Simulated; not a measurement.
## Response to strain in Ti

Base system: Ti in the hcp (Mg type) structure (space group P6_3/mmc, No. 194; relaxed with 0.1 eV smearing).

```xyz
2
Lattice="2.9398 0.0000 0.0000 -1.4699 2.5459 0.0000 0.0000 0.0000 4.6540" Properties=species:S:1:pos:R:3 pbc="T T T"
Ti     1.4699     0.8486     3.4905
Ti     0.0000     1.6973     1.1635
```

Cartesian axes are those of the cell as printed.

Strains are applied to the cell and any free atomic positions relax; under biaxial strain the out-of-plane vector relaxes too.

All numbers come from plane-wave PAW DFT at the PBE level (unnamed code 420 eV), no SOC.

Candidates:
(a) biaxial strain +2.00 %, plane normal [001], relaxed out of plane
(b) biaxial strain +1.50 %, plane normal [001], relaxed out of plane
(c) biaxial strain +2.50 %, plane normal [001], relaxed out of plane
(d) biaxial strain +3.00 %, plane normal [001], relaxed out of plane

Q: Order them by out-of-plane strain, highest first.

A: (b) biaxial strain +1.50 %, plane normal [001], relaxed out of plane (-1.19 %), (a) biaxial strain +2.00 %, plane normal [001], relaxed out of plane (-1.58 %), (c) biaxial strain +2.50 %, plane normal [001], relaxed out of plane (-1.98 %), (d) biaxial strain +3.00 %, plane normal [001], relaxed out of plane (-2.37 %)

Whether these cells are dynamically stable was not tested. The final runs are not spin-polarised.
